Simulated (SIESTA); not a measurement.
SIESTA run on TiSe2 (P-3m1, 3 atoms in the cell): self-consistent single point.

Method of the run: GGA PBE, numerical atomic orbitals TZP, PseudoDojo PBE standard norm-conserving potentials (rewritten from UPF to PSML) run with SIESTA.

```
CELL_PARAMETERS angstrom
      3.47441     0.00000     0.00000
     -1.73721     3.00893     0.00000
      0.00000     0.00000     6.20100
ATOMIC_POSITIONS crystal
  Ti 0.00000 0.00000 0.00000
  Se 0.33333 0.66667 0.23993
  Se 0.66667 0.33333 0.76007
```

Reference input (self-consistent single point, DFT, GGA PBE, numerical atomic orbitals TZP, PseudoDojo PBE standard norm-conserving potentials (rewritten from UPF to PSML)): XC.functional = GGA; XC.authors = PBE; potentials = PseudoDojo PBE standard; PAO.BasisSize = TZP; PAO.EnergyShift = 0.01 Ry; MeshCutoff = 300 Ry; kgrid.MonkhorstPack = 9 9 5; OccupationFunction = FD; ElectronicTemperature = 1160.45 K; MaxSCFIterations = 150; SCF.Mixer.Method = Pulay; SCF.Mixer.Weight = 0.2. This run's input differs from it in these lines:

```diff
@@ -40,3 +40,6 @@
 SCF.Mixer.History            8
-SCF.DM.Tolerance             1.0E-05
+SCF.DM.Converge              false
+SCF.H.Converge               false
+SCF.FreeE.Converge           true
+SCF.FreeE.Tolerance          1.0E-01 eV
 Diag.ParallelOverK           true
```

Log, with long lists cut:

```
        iscf     Eharris(eV)        E_KS(eV)     FreeEng(eV)     dDmax    Ef(eV) dHmax(eV)
   scf:    1    -8195.535280    -8208.007265    -8208.010974  1.699760 -3.719789 14.130288
   scf:    2    -8208.595736    -8212.199843    -8212.232301  0.251577 -4.615097  3.347879
   scf:    3    -8212.603824    -8212.872339    -8212.893790  0.101868 -4.414700  2.127868
   scf:    4    -8211.758389    -8212.632246    -8212.665026  0.059693 -4.792378  3.335339
   scf:    5    -8198.520084    -8207.080462    -8207.135863  0.119195 -5.248994 13.731981
   scf:    6    -8214.421874    -8212.945981    -8212.973960  0.147736 -4.713509  1.230004
   scf:    7    -8212.766102    -8212.864883    -8212.894628  0.009293 -4.757754  2.060795
SCF Convergence by FreeE criterion
|FreeE_i-FreeE_(i-1)| (eV) <     0.10000000
max |DM_out - DM_in|         :     0.0092934272
max |H_out - H_in|      (eV) :     2.0607946371
SCF cycle converged after 7 iterations

Using DM_out to compute the final energy and forces

siesta: E_KS(eV) =            -8212.8649

siesta: E_KS - E_eggbox =     -8212.8649

siesta: Atomic forces (eV/Ang):
     1   -0.000000    0.000000   -0.000000
     2   -0.000277    0.000160    1.352796
     3    0.000277   -0.000160   -1.352796
   Tot    0.000000    0.000000    0.000000
   Max    1.352796
   Res    0.637714    sqrt( Sum f_i^2 / 3N )
   Max    1.352796    constrained

Stress tensor Voigt[x,y,z,yz,xz,xy] (kbar):      -69.04      -67.84      -66.30       -0.02        0.03        1.04
(Free)E + p*V (eV/cell)    -8210.1544
   [... lines left out ...]
siesta: FreeEng =     -8212.894628
   [... lines left out ...]
siesta:    -0.043090    0.000646    0.000016
siesta:     0.000646   -0.042343   -0.000009
siesta:     0.000017   -0.000010   -0.041379

siesta: Cell volume =         64.826900 Ang**3

siesta: Pressure (static):
siesta:                Solid            Molecule  Units
siesta:           0.00046039          0.00070470  Ry/Bohr**3
siesta:           0.04227063          0.06470293  eV/Ang**3
siesta:          67.72501133        103.66552154  kBar
```

The run met its loose free-energy criterion after 7 iterations but is not self-consistent: the Hamiltonian still changes by about 2 eV. The differences that follow come from this early stop. Against the reference run the free energy rises by 41.0 meV/atom, the pressure goes from 7.07 to 6.77 GPa and the largest force goes from 1.207 to 1.353 eV/Å.

The starting cell comes from a database of computed structures (which also holds hypothetical and non-ambient phases and stackings), without a prior relaxation at this level. Its lattice was rescaled by a random factor within 2.5 % of one. Spin polarisation is off, so a magnetic state, if there is one, cannot be reached. Values carry the incompleteness of an atom-centred basis. With a pressure of about 7 GPa the cell is away from its equilibrium volume at this level. Forces in this geometry exceed 1 eV/Å.

Cost on one core of a shared machine: roughly 30 s.
